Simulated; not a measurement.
Step 5 of a relaxation of a melt-quenched model of amorphous Si₂₄O₄₈Ta. It is a model cell: composition and starting density were chosen by hand, and all elements were melted together.

```
CELL_PARAMETERS angstrom
     10.32696     0.00000     0.00000
      0.00000    10.32696     0.00000
      0.00000     0.00000    10.32696
ATOMIC_POSITIONS crystal
  Si 0.71214 0.30091 0.41587
  Si 0.36831 0.69854 0.27699
  Si 0.51468 0.16926 0.96191
  Si 0.16712 0.20812 0.12242
  Si 0.65602 0.50814 0.63685
  Si 0.28138 0.86331 0.49187
  Si 0.17106 0.88032 0.93766
  Si 0.51294 0.16626 0.26715
  Si 0.26146 0.23669 0.84476
  Si 0.41503 0.83800 0.85294
  Si 0.01842 0.73092 0.55374
  Si 0.00807 0.31286 0.33178
  Si 0.70649 0.02194 0.41667
  Si 0.53722 0.65481 0.05307
  Si 0.19154 0.93405 0.23037
  Si 0.96399 0.96897 0.71696
  Si 0.06703 0.22272 0.60971
  Si 0.19092 0.47489 0.20119
  Si 0.06650 0.60771 0.95303
  Si 0.47283 0.43000 0.86793
  Si 0.94593 0.48284 0.70841
  Si 0.91496 0.85189 0.30058
  Si 0.80613 0.73613 0.05680
  Si 0.70701 0.95708 0.86065
  O  0.48685 0.78999 0.98890
  O  0.15607 0.22209 0.96401
  O  0.46189 0.53762 0.98208
  O  0.96037 0.74509 0.40786
  O  0.62683 0.65087 0.57373
  O  0.47942 0.16418 0.11328
  O  0.79060 0.51039 0.71900
  O  0.19632 0.21544 0.70204
  O  0.28843 0.56448 0.28630
  O  0.42996 0.72343 0.73732
  O  0.07628 0.96159 0.82508
  O  0.50474 0.66762 0.20762
  O  0.09078 0.25765 0.45662
  O  0.00249 0.07907 0.61053
  O  0.85030 0.97801 0.36951
  O  0.28524 0.80818 0.20002
  O  0.94302 0.66982 0.02838
  O  0.77491 0.85359 0.95632
  O  0.69140 0.62977 0.03977
  O  0.25450 0.33135 0.17447
  O  0.61072 0.29303 0.29476
  O  0.93969 0.82704 0.65070
  O  0.63372 0.07052 0.93777
  O  0.06280 0.45586 0.29152
  O  0.02950 0.21920 0.20331
  O  0.38315 0.92923 0.58885
  O  0.82223 0.01415 0.77259
  O  0.21947 0.96046 0.38607
  O  0.80678 0.78813 0.20558
  O  0.22889 0.06699 0.15472
  O  0.53683 0.47669 0.73291
  O  0.85653 0.33333 0.36352
  O  0.17134 0.77292 0.55581
  O  0.03894 0.89721 0.21405
  O  0.56420 0.31227 0.91990
  O  0.14550 0.72246 0.88284
  O  0.39430 0.75793 0.42639
  O  0.15773 0.53929 0.06225
  O  0.65210 0.91420 0.51787
  O  0.32458 0.38204 0.84242
  O  0.96938 0.33326 0.66645
  O  0.71718 0.16104 0.49116
  O  0.00733 0.58170 0.60103
  O  0.58568 0.89086 0.77310
  O  0.38392 0.13768 0.87476
  O  0.01385 0.50238 0.84864
  O  0.66414 0.40952 0.51661
  O  0.60566 0.03468 0.29512
  Ta 0.53098 0.80510 0.60352
```

Computed with PBE, scalar-relativistic without spin-orbit coupling (plane waves to 420 eV, PAW). Sampling: the zone centre alone; Fermi-Dirac width 0.02 eV; collinear spin, started from a total moment of 1 μB (at the end a net moment of 1.0 μB).

**Question.** Give the forces on the atoms.

**Answer.** 
```json
[
 {"atom": "Si1", "Fx": "0.27", "Fy": "0.09", "Fz": "0.27"},
 {"atom": "Si2", "Fx": "0.17", "Fy": "-0.05", "Fz": "0.05"},
 {"atom": "Si3", "Fx": "0.16", "Fy": "-0.11", "Fz": "-0.44"},
 {"atom": "Si4", "Fx": "-0.21", "Fy": "0.01", "Fz": "-0.19"},
 {"atom": "Si5", "Fx": "-0.01", "Fy": "0.21", "Fz": "0.06"},
 {"atom": "Si6", "Fx": "-0.05", "Fy": "-0.09", "Fz": "0.04"},
 {"atom": "Si7", "Fx": "-0.33", "Fy": "-0.37", "Fz": "-1.22"},
 {"atom": "Si8", "Fx": "0.86", "Fy": "-0.07", "Fz": "-0.39"},
 {"atom": "Si9", "Fx": "-0.13", "Fy": "0.04", "Fz": "-0.13"},
 {"atom": "Si10", "Fx": "-0.45", "Fy": "-0.01", "Fz": "0.25"},
 {"atom": "Si11", "Fx": "0.05", "Fy": "0.05", "Fz": "0.11"},
 {"atom": "Si12", "Fx": "0.07", "Fy": "0.01", "Fz": "0.06"},
 {"atom": "Si13", "Fx": "0.16", "Fy": "-0.37", "Fz": "0.47"},
 {"atom": "Si14", "Fx": "-0.13", "Fy": "0.18", "Fz": "-0.11"},
 {"atom": "Si15", "Fx": "-0.15", "Fy": "-0.23", "Fz": "-0.53"},
 {"atom": "Si16", "Fx": "-0.06", "Fy": "0.04", "Fz": "0.29"},
 {"atom": "Si17", "Fx": "-0.03", "Fy": "-0.08", "Fz": "0.06"},
 {"atom": "Si18", "Fx": "-0.06", "Fy": "0.18", "Fz": "-0.06"},
 {"atom": "Si19", "Fx": "0.05", "Fy": "0.17", "Fz": "0.19"},
 {"atom": "Si20", "Fx": "-0.03", "Fy": "0.14", "Fz": "-0.05"},
 {"atom": "Si21", "Fx": "0.02", "Fy": "0.06", "Fz": "0.04"},
 {"atom": "Si22", "Fx": "-0.02", "Fy": "-0.08", "Fz": "0.02"},
 {"atom": "Si23", "Fx": "-0.04", "Fy": "0.12", "Fz": "-0.07"},
 {"atom": "Si24", "Fx": "-0.20", "Fy": "-0.25", "Fz": "-0.24"},
 {"atom": "O25", "Fx": "0.14", "Fy": "-0.14", "Fz": "-0.09"},
 {"atom": "O26", "Fx": "0.03", "Fy": "-0.01", "Fz": "0.04"},
 {"atom": "O27", "Fx": "0.00", "Fy": "-0.09", "Fz": "-0.01"},
 {"atom": "O28", "Fx": "0.01", "Fy": "0.01", "Fz": "-0.04"},
 {"atom": "O29", "Fx": "0.06", "Fy": "-0.05", "Fz": "-0.08"},
 {"atom": "O30", "Fx": "-0.16", "Fy": "0.02", "Fz": "0.44"},
 {"atom": "O31", "Fx": "0.04", "Fy": "-0.02", "Fz": "-0.01"},
 {"atom": "O32", "Fx": "0.04", "Fy": "0.04", "Fz": "0.06"},
 {"atom": "O33", "Fx": "-0.02", "Fy": "-0.05", "Fz": "0.04"},
 {"atom": "O34", "Fx": "-0.27", "Fy": "-0.16", "Fz": "0.24"},
 {"atom": "O35", "Fx": "0.52", "Fy": "-0.23", "Fz": "0.54"},
 {"atom": "O36", "Fx": "0.02", "Fy": "-0.05", "Fz": "0.05"},
 {"atom": "O37", "Fx": "-0.01", "Fy": "0.03", "Fz": "-0.06"},
 {"atom": "O38", "Fx": "-0.02", "Fy": "-0.01", "Fz": "-0.05"},
 {"atom": "O39", "Fx": "-0.08", "Fy": "0.05", "Fz": "-0.11"},
 {"atom": "O40", "Fx": "0.01", "Fy": "0.13", "Fz": "0.13"},
 {"atom": "O41", "Fx": "-0.01", "Fy": "-0.12", "Fz": "-0.02"},
 {"atom": "O42", "Fx": "0.00", "Fy": "-0.03", "Fz": "0.14"},
 {"atom": "O43", "Fx": "0.03", "Fy": "-0.04", "Fz": "0.03"},
 {"atom": "O44", "Fx": "0.17", "Fy": "-0.11", "Fz": "0.05"},
 {"atom": "O45", "Fx": "-0.42", "Fy": "-0.24", "Fz": "-0.01"},
 {"atom": "O46", "Fx": "-0.04", "Fy": "0.02", "Fz": "-0.12"},
 {"atom": "O47", "Fx": "-0.09", "Fy": "0.07", "Fz": "0.14"},
 {"atom": "O48", "Fx": "0.00", "Fy": "-0.01", "Fz": "0.00"},
 {"atom": "O49", "Fx": "0.00", "Fy": "0.00", "Fz": "-0.03"},
 {"atom": "O50", "Fx": "-0.07", "Fy": "0.19", "Fz": "-0.03"},
 {"atom": "O51", "Fx": "0.00", "Fy": "0.08", "Fz": "-0.15"},
 {"atom": "O52", "Fx": "0.09", "Fy": "0.05", "Fz": "-0.03"},
 {"atom": "O53", "Fx": "0.06", "Fy": "0.06", "Fz": "0.00"},
 {"atom": "O54", "Fx": "0.21", "Fy": "0.19", "Fz": "0.50"},
 {"atom": "O55", "Fx": "0.01", "Fy": "-0.08", "Fz": "-0.01"},
 {"atom": "O56", "Fx": "-0.09", "Fy": "-0.04", "Fz": "-0.07"},
 {"atom": "O57", "Fx": "-0.04", "Fy": "-0.03", "Fz": "-0.04"},
 {"atom": "O58", "Fx": "-0.03", "Fy": "0.07", "Fz": "0.27"},
 {"atom": "O59", "Fx": "0.03", "Fy": "0.00", "Fz": "0.13"},
 {"atom": "O60", "Fx": "0.17", "Fy": "0.43", "Fz": "0.03"},
 {"atom": "O61", "Fx": "-0.09", "Fy": "-0.09", "Fz": "-0.12"},
 {"atom": "O62", "Fx": "-0.11", "Fy": "-0.07", "Fz": "0.06"},
 {"atom": "O63", "Fx": "0.08", "Fy": "0.14", "Fz": "-0.24"},
 {"atom": "O64", "Fx": "-0.02", "Fy": "-0.01", "Fz": "0.01"},
 {"atom": "O65", "Fx": "-0.08", "Fy": "-0.02", "Fz": "-0.04"},
 {"atom": "O66", "Fx": "-0.11", "Fy": "0.07", "Fz": "-0.19"},
 {"atom": "O67", "Fx": "-0.02", "Fy": "-0.05", "Fz": "-0.06"},
 {"atom": "O68", "Fx": "0.50", "Fy": "0.22", "Fz": "-0.01"},
 {"atom": "O69", "Fx": "0.04", "Fy": "-0.01", "Fz": "0.07"},
 {"atom": "O70", "Fx": "0.05", "Fy": "-0.07", "Fz": "0.03"},
 {"atom": "O71", "Fx": "-0.05", "Fy": "-0.16", "Fz": "-0.04"},
 {"atom": "O72", "Fx": "-0.48", "Fy": "0.35", "Fz": "-0.05"},
 {"atom": "Ta73", "Fx": "0.07", "Fy": "0.16", "Fz": "0.24"}
]
```
(forces in eV/Å)
